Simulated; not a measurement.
Consider the energy change from cell B to cell A (1 Cu replaced by Pd, in a slab cell with one atom a plane). Reaction: cell B + Pd (fcc) → cell A + Cu (fcc). The sign is products less reactants.

Cell A: a stack of composition Cu5Pd2 built on Cu (fcc, Fm-3m) (111), with 5 atoms on that crystal's sites, 7 atoms, hexagonal cell of 2.57 Å (5.7 Å²), symmetry P3m1, 13.0 Å thick under 16 Å of vacuum, in-plane vectors held at the crystal's, which may strain the added film; planes from bottom to top: Cu × 5 | Pd × 2, its two faces unlike (dipole correction applied); spin state with PBE: run without spin, k-point mesh 21×21×1.
```
CELL_PARAMETERS angstrom
      2.56669     0.00000     0.00000
      1.28335     2.22282     0.00000
      0.00000     0.00000    28.57417
ATOMIC_POSITIONS crystal
  Cu 0.00000 0.00000 0.27774
  Cu 0.33333 0.33333 0.35039
  Cu 0.66667 0.66667 0.42354
  Cu 0.00000 0.00000 0.49687
  Cu 0.33333 0.33333 0.56973
  Pd 0.66667 0.66667 0.64787
  Pd 0.00000 0.00000 0.73387
```

Cell B: a stack of composition Cu6Pd built on Cu (fcc, Fm-3m) (111), with 6 atoms on that crystal's sites, 7 atoms, hexagonal cell of 2.57 Å (5.7 Å²), symmetry P3m1, 12.7 Å thick under 16 Å of vacuum, in-plane vectors held at the crystal's, which may strain the added film; planes from bottom to top: Cu × 6 | Pd, its two faces unlike (dipole correction applied); spin state with PBE: run without spin, k-point mesh 21×21×1.
```
CELL_PARAMETERS angstrom
      2.56669     0.00000     0.00000
      1.28335     2.22282     0.00000
      0.00000     0.00000    28.57417
ATOMIC_POSITIONS crystal
  Cu 0.00000 0.00000 0.28020
  Cu 0.33333 0.33333 0.35288
  Cu 0.66667 0.66667 0.42597
  Cu 0.00000 0.00000 0.49936
  Cu 0.33333 0.33333 0.57268
  Cu 0.66667 0.66667 0.64571
  Pd 0.00000 0.00000 0.72321
```

Reference: Cu (fcc, Fm-3m), 1 atom in the cell, a perfect crystal on lattice vectors that match the other cells'; spin state with PBE: run without spin, k-point mesh 21×21×22 on the run's own vectors.

Reference: Pd (fcc, Fm-3m), 1 atom in the cell; spin state with PBE: run without spin, k-point mesh 26×26×26 on the run's own vectors. Conventional cell: a = 3.9455 Å, b = 3.9455 Å, c = 3.9455 Å, α = 90.00°, β = 90.00°, γ = 90.00°.

All numbers come from an electronic-structure code, plane waves with PAW, the program's default PAW set, cutoff 420 eV, 500 eV for r2SCAN. The structures are at rest with PBE, within the held lattices; other levels are single points on them. Neutral cells; Fermi-Dirac smearing of at most 0.10 eV in the solids, energies taken to zero width. The lattices are those relaxed with PBE or held as stated, so at other levels the solids can be strained, which adds to the spread. A dispersion term (D3(BJ), or D4 for r2SCAN) was computed beside these levels and is taken off wherever the name lacks it. Static lattices, no vibrational contributions. No structure search was made; lower ones may exist. No correction for cell size. Cell A has symmetry P3m1 and got no random move, so less symmetric positions, which may lie lower, weren't tried. Cell B has symmetry P3m1 and got no random move, so less symmetric positions, which may lie lower, weren't tried.

Question: Estimate the value that r2SCAN returns for this input.

Answer: 0.27 eV, for cell B + Pd (fcc) → cell A + Cu (fcc).

Question: List the value at the remaining levels and say how far they part.

Answer: 
```csv
Level,value (eV),less r2SCAN
PBE,0.32,0.05
```

The two levels part by 0.05 eV, with PBE the higher.
